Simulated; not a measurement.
# Computed paths: interstitial Ag in tetragonal SrTiO3, charge state +1

Defect migration in tetragonal SrTiO3: interstitial Ag, charge state +1. Level of theory: PBE, PAW (plane waves to 420 eV).

80-site cell at the relaxed PBE lattice, one k-point at (0.250, 0.250, 0.250), smearing 0.01 eV, spin-restricted, no finite-size correction. Static, classical nuclei. The charge state is imposed; whether it is stable for some Fermi level was not computed. Sites that were not tried may lie lower.

Barriers: single points on a 2×2×2 k-point mesh shifted by half a step at the bands' geometries.

| Route | Start site over the lowest site run (eV) | Hop (Å) | Forward barrier (eV) | Backward barrier (eV) | Neighbours at the start | Neighbours at the saddle | Saddle order | Forward, on the band's own sampling (eV) |
|---|---|---|---|---|---|---|---|---|
| a concerted move, in which Ag travels most | 0.00 | 2.78 | 1.26 | 0.73 | O at 2.18, 2 O at 2.22, O at 2.31; 2 Sr at 2.59; Ti at 2.82 Å | O at 2.04, 2 O at 2.32, O at 2.47, O at 2.60; Sr at 2.40; Ti at 2.55 Å | inconclusive | 1.25 |
| a concerted move, in which Ag travels most | 0.00 | 2.46 | 1.27 | 0.74 | O at 2.18, 2 O at 2.22, O at 2.31; 2 Sr at 2.59; Ti at 2.82 Å | O at 2.04, 2 O at 2.31, O at 2.45, O at 2.50; Sr at 2.40; Ti at 2.55 Å | inconclusive | 1.27 |
| a concerted move, in which Ag travels most | 0.00 | 2.77 | 1.37 | 1.37 | O at 2.18, 2 O at 2.22, O at 2.31; 2 Sr at 2.59; Ti at 2.82 Å | O at 2.02, O at 2.30, O at 2.32, O at 2.48; Sr at 2.42; Ti at 2.49 Å | inconclusive | 1.37 |

Paths come from CI-NEB runs.  

The whole set of runs took roughly 11 core-hours.
